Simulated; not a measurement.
GaN under load (space group P6_3mc), the program with PBEsol with spin-orbit coupling, rigid bands. Condition of this run: hydrostatic pressure 5 GPa (the target of the relaxation). Band gap 2.04 eV, N_c = 2.12e18 cm⁻³ and N_v = 8.49e19 cm⁻³ at 300 K, conductivity masses along y (a = (3.16, 0.00, 0.00) Å; b = (-1.58, 2.73, 0.00) Å; c = (0.00, 0.00, 5.14) Å) of 0.198 mₑ (electrons) and 1.40 mₑ (holes). Take k_BT = 0.02585 eV.

Find the intrinsic carrier density and the intrinsic Fermi level.

n_i = √(N_c N_v) exp(−E_g/2k_BT) = 1.34e19 × exp(−39.46) = 9.8e1 cm⁻³. The level lies (k_BT/2) ln(N_v/N_c) = 48 meV from mid-gap (positive towards the conduction band). Each 0.1 eV added to the gap lowers n_i by a factor of 6.9.

What thermal injection velocity √(2k_BT/πm) limits a ballistic channel along the direction named?

1.21e7 cm/s for electrons and 4.55e6 cm/s for holes, a ratio of √(m_h/m_e) = 2.66, for dilute carriers.

Rigid bands with the computed gap; masses take one relaxation time for all states.
